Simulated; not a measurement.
**Effect of tensor shear ε_xy = +2.00 % on Nb**

Consider Nb in the bcc (W type) structure (space group Im-3m, No. 229; a = 3.304 Å; relaxed with 0.1 eV smearing). Axes: x, y, z lie along the cube axes.

The change: a pure shear with ε_xy = ε_yx = 0.0200; the atoms relax in the strained cell.

Computed with r2SCAN (plane waves to 500 eV, PAW, without spin-orbit coupling). Settings: 28×28×28 k-points, 0.1 eV Fermi–Dirac smearing.

```json
[
 {"quantity": "volume per atom", "base": "18.04 Å³", "changed": "18.03 Å³", "shift": "-0.01 Å³"},
 {"quantity": "space group", "base": "Im-3m (No. 229)", "changed": "Fmmm (No. 69)", "shift": "–"},
 {"quantity": "shortest interatomic distance", "base": "2.862 Å", "changed": "2.824 Å", "shift": "-0.038 Å"},
 {"quantity": "energy relative to the base (free energy F)", "base": "0 meV/atom", "changed": "+0.9 meV/atom", "shift": "+0.9 meV/atom"},
 {"quantity": "pressure (mean of the normal stresses, compression positive)", "base": "0.0 GPa", "changed": "0.1 GPa", "shift": "+0.1 GPa"},
 {"quantity": "band gap", "base": "zero", "changed": "zero", "shift": "–"},
 {"quantity": "stress (xx, yy, zz, yz, xz, xy; compression positive)", "base": "–", "changed": "(0.0, 0.0, 0.3, 0.0, 0.0, -0.4) GPa", "shift": "–"}
]
```

Stability against distortions was not tested. The final runs are not spin-polarised.

The program is a first-principles code.
